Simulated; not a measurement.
Start of a relaxation of (Ga,In)P alloy cell Ga3InP4 (zinc blende start), prepared with a machine-learned potential:

```xyz
32
Lattice="-5.6010 5.6004 5.6006 5.6006 -5.6042 5.6040 5.6011 5.6043 -5.6043" Properties=species:S:1:pos:R:3 pbc="T T T"
Ga     5.6015     2.8196    -2.8354
Ga     5.6337     0.0041    -0.0134
In     5.5582    -2.8199     2.7697
Ga     2.8372     5.6483    -2.9011
Ga    -0.0129    -0.0522     0.0122
In     2.8306     2.7377     0.0296
Ga     2.7867     0.0024     2.7894
Ga     5.6518     2.7806     2.8199
Ga     2.7711    -2.8464     5.6350
In    -0.0397     5.6542     0.0347
Ga    -0.0017     2.8164     2.8334
Ga     2.7526     5.6005     2.8631
In     0.0161     0.0034     5.5725
Ga     2.8181     2.8718     5.5716
Ga    -2.8021     5.5411     2.8528
Ga    -2.8261     2.8402     5.5699
P      1.4869    -1.4950     4.1246
P      6.9749     1.3956     1.3907
P      1.4918     4.2947    -1.4747
P     -1.4850     1.4767     4.1305
P      1.2895     1.3173     1.4797
P      4.2156     4.2135     1.5763
P      4.1132     1.4886     4.1111
P     -4.2240     4.2031     4.2111
P     -1.4770     4.1124     1.4705
P      1.4990     7.0899     1.4772
P      1.3814     4.1933     4.2045
P      4.1334    -4.2848     4.2958
P      1.6046     1.3972     6.9970
P      4.2083     4.1943    -4.2047
P      4.2996     1.3162    -1.4936
P      4.1215    -1.3088     1.3028
```

Computed with PBE (plane waves to 420 eV, PAW). Scalar-relativistic, without spin–orbit coupling. Its k-point mesh 3×3×3, Fermi–Dirac width 0.01 eV.

Held fixed: nothing of the cell; free forces relaxed under 0.03 eV/Å.

Q: What does it relax into, and how much energy is released?

A: The energy falls by 0.077 eV, and the end has space group P1.

```xyz
32
Lattice="-5.6194 5.6117 5.6160 5.6170 -5.6175 5.6194 5.6194 5.6175 -5.6217" Properties=species:S:1:pos:R:3 pbc="T T T"
Ga     5.6592     2.8023    -2.8382
Ga     5.6345     0.0024    -0.0292
In     5.5934    -2.8109     2.7829
Ga     2.8278     5.6656    -2.8828
Ga    -0.0261    -0.0463     0.0299
In     2.8348     2.7608     0.0189
Ga     2.7771    -0.0003     2.7793
Ga     5.6263     2.8132     2.8307
Ga     2.7813    -2.8610     5.6430
In    -0.0231     5.6592     0.0192
Ga    -0.0354     2.8001     2.8339
Ga     2.7879     5.6118     2.8883
In     0.0187    -0.0007     5.5947
Ga     2.8338     2.8408     5.5939
Ga    -2.7777     5.5643     2.8229
Ga    -2.8343     2.8576     5.5946
P      1.4881    -1.4927     4.1507
P      6.9795     1.4065     1.3928
P      1.4931     4.3043    -1.4791
P     -1.4912     1.4771     4.1629
P      1.2902     1.3323     1.4718
P      4.2177     4.2332     1.5599
P      4.1325     1.4728     4.1276
P     -4.2380     4.2256     4.2210
P     -1.4687     4.1175     1.4508
P      1.5096     7.0865     1.4636
P      1.3788     4.1908     4.2266
P      4.1625    -4.2875     4.3188
P      1.5809     1.3961     7.0150
P      4.2269     4.1968    -4.2112
P      4.3168     1.3315    -1.4945
P      4.1472    -1.3086     1.3049
```
